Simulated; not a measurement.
Input and output of a self-consistent single point for YbAl₂Pd (Cmcm, 8 atoms in the cell) (unnamed code)

Level of theory: PBEsol, PAW files made with PBE (plane waves; the unnamed code).

The input file:

Unnamed-code input:
```yaml
crystal:
  lattice:
    - [2.142730, -4.981545, 0.000000]
    - [2.142730, 4.981545, 0.000000]
    - [0.000000, 0.000000, 7.270030]
  atoms:
    - { symbol: Yb, position: [0.563520, 0.436480, 0.750000] }
    - { symbol: Yb, position: [0.436480, 0.563520, 0.250000] }
    - { symbol: Al, position: [0.848360, 0.151640, 0.944440] }
    - { symbol: Al, position: [0.151640, 0.848360, 0.055560] }
    - { symbol: Al, position: [0.151640, 0.848360, 0.444440] }
    - { symbol: Al, position: [0.848360, 0.151640, 0.555560] }
    - { symbol: Pd, position: [0.283980, 0.716020, 0.750000] }
    - { symbol: Pd, position: [0.716020, 0.283980, 0.250000] }
basis:
  ecutwfc: 420.0 eV
kpoints:
  mp_grid:
    grid: [5, 5, 3]
hamiltonian:
  xc: pbesol
  pseudopotentials:
    paw: { folder: ./paw }
    kind: paw
scf:
  occupations:
    method: gaussian
    width: 0.1 eV
output:
  forces: true
  eigenvalues: true
  stress: true
```

Output, abridged:

```
WARN dft: RAYON_NUM_THREADS=1 ignored (pool sized by the plan → 1); use --threads N
Pseudopotentials: kind: paw
Pseudopotential: Yb, paw, valence charge 24
Pseudopotential: Al, paw, valence charge 3
Pseudopotential: Pd, paw, valence charge 18
Crystal: 8 atoms, lattice volume = 155.202 Å³
Basis set: ecut = 420 eV, 3007 PW (Γ), exchange–correlation on 80×80×100 points (8 copies of the dense FFT grid, shifted against one another)
Bands: 58, of which v1, the nominal top of the filled ones, is band 48 counted from 1 (47 counted from 0)
Symmetry: 8 space group operations
Space group: Cmcm (ITA 63), of the structure as read, at distance tolerance 5.4e-5 Å
k-points: 18 of 75
PAW frozen core: Yb, regenerated for the run's functional, and the local potential with it
PAW frozen core: Al, regenerated for the run's functional, and the local potential with it
PAW frozen core: Pd, regenerated for the run's functional, and the local potential with it
Initial density: superposition of atomic densities (chi_scale 0.1, normalization cell, long waves kept (reshape's long-wave potential 0.01 eV rms))
Initial wavefunctions: pseudopotential atomic-orbital guess
Eigensolver: davidson
Functional: x = pbesol(κ = 0.804, μ = 0.12345679012345678), c = pbesol(β = 0.046)
SCF iter   1: F=—  HF=-43294.289434 eV  |F-HF|=—  |Δ(HF+E_count)|=         —  Δρ=2.87e-1  dr2=2.25e2  ethr=3.10e-3  ⟨swp⟩=9.4  Hψ=4776  notcnv=0
all-band conjugate gradients solve this SCF's bands
preconditioner: auto → Kerker (q_TF=auto, 2.518 Å⁻¹)
SCF iter   2: F=—  HF=-43277.771226 eV  |F-HF|=—  |Δ(HF+E_count)|=    1.65e1  Δρ=2.03e-1  dr2=5.46e1  ethr=3.10e-3  ⟨swp⟩=5.3  Hψ=3429  notcnv=0  defer=45
SCF iter   3: F=—  HF=-43271.890048 eV  |F-HF|=—  |Δ(HF+E_count)|=    5.88e0  Δρ=4.42e-2  dr2=6.15e0  ethr=3.10e-3  ⟨swp⟩=4.2  Hψ=2558  notcnv=0  defer=47
SCF iter   4: F=—  HF=-43271.174666 eV  |F-HF|=—  |Δ(HF+E_count)|=   7.15e-1  Δρ=2.88e-2  dr2=2.06e0  ethr=3.10e-3  ⟨swp⟩=3.8  Hψ=1986  notcnv=0  defer=54
SCF iter   5: F=—  HF=-43271.001466 eV  |F-HF|=—  |Δ(HF+E_count)|=   1.73e-1  Δρ=2.63e-2  dr2=9.66e-1  ethr=2.15e-3  ⟨swp⟩=3.5  Hψ=1743  notcnv=0  defer=54
SCF iter   6: F=—  HF=-43270.902592 eV  |F-HF|=—  |Δ(HF+E_count)|=   9.89e-2  Δρ=1.07e-2  dr2=1.21e-1  ethr=1.01e-3  ⟨swp⟩=3.3  Hψ=1622  notcnv=0  defer=50
SCF iter   7: F=—  HF=-43270.912823 eV  |F-HF|=—  |Δ(HF+E_count)|=   1.02e-2  Δρ=2.82e-3  dr2=1.12e-2  ethr=1.26e-4  ⟨swp⟩=2.2  Hψ=1628  notcnv=0  defer=50
SCF iter   8: F=—  HF=-43270.912288 eV  |F-HF|=—  |Δ(HF+E_count)|=   5.34e-4  Δρ=1.95e-3  dr2=4.95e-3  ethr=1.17e-5  ⟨swp⟩=2.0  Hψ=1816  notcnv=0  defer=50
SCF iter   9: F=—  HF=-43270.911621 eV  |F-HF|=—  |Δ(HF+E_count)|=   6.67e-4  Δρ=6.88e-4  dr2=7.24e-4  ethr=5.15e-6  ⟨swp⟩=1.4  Hψ=1040  notcnv=0  defer=50
SCF iter  10: F=—  HF=-43270.911550 eV  |F-HF|=—  |Δ(HF+E_count)|=   7.11e-5  Δρ=9.09e-5  dr2=1.12e-5  ethr=7.54e-7  ⟨swp⟩=2.1  Hψ=1668  notcnv=0  defer=50
SCF iter  11: F=—  HF=-43270.911544 eV  |F-HF|=—  |Δ(HF+E_count)|=   5.67e-6  Δρ=2.29e-5  dr2=6.44e-7  ethr=1.16e-8  ⟨swp⟩=2.8  Hψ=2085  notcnv=0  defer=50
SCF iter  12: F=—  HF=-43270.911544 eV  |F-HF|=—  |Δ(HF+E_count)|=   1.60e-7  Δρ=1.26e-5  dr2=2.00e-7  ethr=1.04e-10  ⟨swp⟩=19.3  Hψ=8918  notcnv=0
SCF iter  13: F=-43270.911544 eV  HF=-43270.911544 eV  |F-HF|=2.78e-8  |Δ(HF+E_count)|=   8.48e-8  Δρ=3.46e-6  dr2=3.81e-8  ethr=1.04e-10  ⟨swp⟩=6.0  Hψ=5321  notcnv=0
SCF 1 converged in 13 iterations: F = -43270.911544 eV  dr2 = 3.81e-8
SCF converged after 13 iterations
Free energy (F): -43270.911544 eV
Harris-Foulkes:  -43270.911544 eV  (|F-HF|=2.78e-8)
Internal energy: -43270.889550 eV  (E = F + TS)
E sigma→0 (E₀):  -43270.900547 eV
Entropy (-TS):   -0.021994 eV (-2.749 meV/atom)
Fermi energy:    11.866225 eV
--- Per-component energies (eV) ---
  E_band       = -445.444058
  E_kinetic    = 1682.464376
  E_local      = -19718.869361  (includes V_loc(G=0)·N_el)
  E_nonlocal   = 2682.157752
  E_hartree    = 8532.419227
  E_xc         = -748.951081
  E_vxc        = -846.313629  (∫ρ·V_xc dr)
  E_paw        = -24114.705524  (= ΣΔE_a)
  E_vpaw       = -1309.727694  (= ΣTr[D̂ρ^β])
  E_aug_tail   = 0.000442  (compensation charges beyond the density's cutoff)
  E_ewald      = -11588.341424
  E_core_change = 2.936043  (= ΣΔE_core)
  E_smearing   = -0.021994  (= −TS)
  E_closure    = -0.000000  (closes the sum)
  Σ components = -43270.911544   (vs F -43270.911544, Δ=0.00e0)
--- Forces (eV/Å), atoms counted from 1 ---
  atom   1  Yb     0.00000000    -0.05671829     0.00000000
  atom   2  Yb     0.00000000     0.05671829     0.00000000
  atom   3  Al    -0.00000000    -0.10382910     0.04852388
  atom   4  Al    -0.00000000     0.10382910    -0.04852388
  atom   5  Al    -0.00000000     0.10382910     0.04852388
  atom   6  Al    -0.00000000    -0.10382910    -0.04852388
  atom   7  Pd     0.00000000     0.13316376     0.00000000
  atom   8  Pd     0.00000000    -0.13316376     0.00000000
  max |Σ_I F_I| component: 2.78e-17 eV/Å
--- Stress (GPa, compression-positive) ---
       -4.253590       0.000000       0.000000
        0.000000      -1.313973       0.000000
        0.000000       0.000000      -4.324221
  P = ⅓ Tr σ = -3.2973 GPa (-32.973 kbar)
  The stress holds the Pulay correction. Without it, at fixed plane waves, as pw.x and ABINIT print it: P = -3.3405 GPa
--- Band table (eV; the first three rows and the last of 18) ---
  k-point 0: bands = ["-73.2499", "-73.2499", "-39.4567", "-39.4534", "-39.0133", "-39.0121", "-38.9985", "-38.9982", "-38.9624", "-38.9622", "-11.8684", "-11.7838", "-11.7811", "-11.7492", "-11.7488", "-11.7352", "3.0027", "5.5355", "5.7813", [...]
  k-point 1: bands = ["-73.2499", "-73.2499", "-39.4559", "-39.4542", "-39.0130", "-39.0124", "-38.9985", "-38.9983", "-38.9623", "-38.9623", "-11.8445", "-11.8001", "-11.7761", "-11.7623", "-11.7454", "-11.7386", "3.3512", "4.3215", "6.7166", [...]
  k-point 2: bands = ["-73.2499", "-73.2499", "-39.4580", "-39.4546", "-39.0132", "-39.0122", "-38.9984", "-38.9982", "-38.9612", "-38.9610", "-11.8656", "-11.7846", "-11.7825", "-11.7651", "-11.7501", "-11.7481", "3.4322", "5.8314", "5.8797", [...]
  k-point 17: bands = ["-73.2499", "-73.2499", "-39.4633", "-39.4616", "-39.0130", "-39.0124", "-38.9985", "-38.9983", "-38.9544", "-38.9543", "-11.8468", "-11.8106", "-11.7881", "-11.7655", "-11.7438", "-11.7367", "4.1167", "4.8871", "6.0044", [...]
```

The run converged in 13 iterations.

The starting cell comes from a database of computed structures (which also holds hypothetical and non-ambient phases and stackings), without a prior relaxation at this level. Spin-orbit coupling is off. Spin polarisation is off. With a pressure of about -3 GPa the cell is away from its equilibrium volume at this level. The unnamed code's pressure includes its estimate of the finite-basis (Pulay) stress.
